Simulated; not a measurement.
**MgTe under a change: electrons 5.0×10^21 cm⁻³**

Consider MgTe in the wurtzite structure (space group P6_3mc, No. 186; a = 4.576 Å, c = 7.457 Å).

Perturbation: 0.676 electrons added to each cell, a density of 5.0×10^21 cm⁻³, with a uniform compensating background at fixed cell and a 300 K Fermi–Dirac width.

The values are results of an electronic-structure code, r2SCAN, PAW, cutoff 500 eV, scalar-relativistic without spin-orbit coupling, not measurements. k-mesh 15×15×8 (Γ-centred); smearing 0.0259 eV (Fermi–Dirac).

Gap between the host's bands: 3.05 eV (base 3.16 eV)
Gap character: direct at Γ (base direct at Γ)
Fermi level relative to the doped band's edge (positive inside the band; to 0.05 eV): +0.85 eV

Charged cell with a jellium background: band edges are those of the host's band count, energies are not comparable with the neutral cell, and many-body gap narrowing is missing. Spin-orbit coupling, missing from the scalar runs, can matter with Te. Stability against distortions was not tested.
